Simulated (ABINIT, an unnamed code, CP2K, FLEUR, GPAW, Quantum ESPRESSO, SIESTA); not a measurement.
## a (001) slab of Hf (cut from a parent of space group no. 194; 4 atoms in the cell) computed with different codes at matched settings

Self-consistent single point.

```
CELL_PARAMETERS angstrom
      3.24250     0.00000     0.00000
     -1.62125     2.80809     0.00000
      0.00000     0.00000    19.56760
ATOMIC_POSITIONS crystal
  Hf 0.33333 0.66667 0.30663
  Hf 0.66667 0.33333 0.43554
  Hf 0.33333 0.66667 0.56446
  Hf 0.66667 0.33333 0.69337
```

All programs got the same cell, k-point mesh and kind of occupations (in the unnamed code's words: kpoints.mp_grid.grid = 9 9 1; scf.occupations.method = gaussian; scf.occupations.width = 0.05 eV); potentials, basis and cutoffs are each program's usual ones.

```json
[
 {"code": "unnamed code", "model": "PBE, PAW files", "largest force (eV/Å)": "0.900", "k-points": "12", "cutoff": "default"},
 {"code": "SIESTA", "model": "GGA PBE, numerical atomic orbitals TZP, PseudoDojo PBE standard norm-conserving potentials (rewritten from UPF to PSML)", "largest force (eV/Å)": "0.902", "k-points": "41", "cutoff": "grid 400 Ry"},
 {"code": "FLEUR", "model": "PBE, all-electron FLAPW (FLEUR, film geometry), scalar-relativistic valence", "largest force (eV/Å)": "0.898", "k-points": "12", "cutoff": "Kmax 3.8 1/bohr"},
 {"code": "ABINIT", "model": "PBE, norm-conserving pseudopotentials (PseudoDojo nc-sr-05 PBE standard)", "largest force (eV/Å)": "0.901", "k-points": "12", "cutoff": "789 eV"},
 {"code": "GPAW", "model": "PBE, GPAW PAW datasets PBE (gpaw-data 1.0.1)", "largest force (eV/Å)": "0.905", "k-points": "12", "cutoff": "600 eV"},
 {"code": "Quantum ESPRESSO", "model": "PBE, SSSP 1.1.2 efficiency (PBE) pseudopotentials", "largest force (eV/Å)": "0.901", "k-points": "12", "cutoff": "60 Ry"},
 {"code": "CP2K", "model": "PBE, GPW, DZVP-MOLOPT-SR-GTH basis, GTH-PBE potentials (GTH_POTENTIALS)", "largest force (eV/Å)": "0.997", "k-points": "41", "cutoff": "grid 500 Ry"}
]
```

Size of the force on each atom (eV/Å): Sizes of forces hide their directions.

```tsv
code	Hf1	Hf2	Hf3	Hf4
unnamed code	0.710	0.900	0.900	0.710
SIESTA	0.861	0.902	0.901	0.861
FLEUR	0.705	0.898	0.898	0.705
ABINIT	0.711	0.901	0.901	0.711
GPAW	0.699	0.905	0.905	0.699
Quantum ESPRESSO	0.711	0.901	0.901	0.711
CP2K	0.658	0.997	0.997	0.658
```

The spread over the programs that give each value: largest force within 0.099 eV/Å.

The starting cell comes from a database of computed structures (which also holds hypothetical and non-ambient phases and stackings), without a prior relaxation at this level. The slab is cut from that crystal, and its faces are unrelaxed. Its lattice was rescaled in the plane by a random factor within 2.5 % of one. On the unnamed code's run: Spin-orbit coupling is off.

Task: Why do the programs differ, and what cannot be compared?

Result: Differences of this kind can come from the potentials, where these differ, and from what each basis and cutoff leave unconverged. The valence holds different numbers of electrons (unnamed code 104, SIESTA 48, FLEUR 104, ABINIT 48, GPAW 48, Quantum ESPRESSO 48, CP2K 48). The zero of total energies and Fermi levels follows the potentials and each program's conventions, so they are not compared here. SIESTA and CP2K use small atom-centred bases, whose incompleteness enters pressures, forces and empty levels differently from a plane-wave cutoff. FLEUR treats all electrons, but the usual bases taken here (sphere radii, linearisation, local orbitals, empty states) were not tested for convergence, so the values are no reference for the others. The programs reduce the same mesh by symmetry to different extents, which changes the work and not the result. In the force vectors, SIESTA (by 0.151) and CP2K (by 0.095) lie more than 0.08 eV/Å from the median of the plane-wave programs.

Left out of this page: Elk (not drawn, or without a comparable value).

Keys are those of the unnamed code.
